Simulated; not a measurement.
## The (311) surface of silicon in its 1x1 cell, relaxed from an ideal cut (the real face may reconstruct), outermost plane spacing 0.41 Å in the ideal cut (one of several cuts of this face)

Calculation: r2SCAN, at the PBE geometry (plane waves to 500 eV, PAW).

Model: 16-atom slab, 12.0 Å thick at the start, 7x4x1 mesh, Fermi-Dirac 0.025 eV, dipole correction, single point; on the structure that PBE left under its start's symmetry; no spin (no spin-polarised run to compare, though such a face may carry moments), no spin-orbit, no U. The slab shows no gap over 0.04 eV on its mesh.

```yaml
surface energy (mean of both faces): 1.89 J/m²
work_function_of_the_top_face: 4.74 eV
ionisation potential (bulk valence edge below the top vacuum level): 5.21 eV
cost: about 80 core-seconds (a rough figure)
```
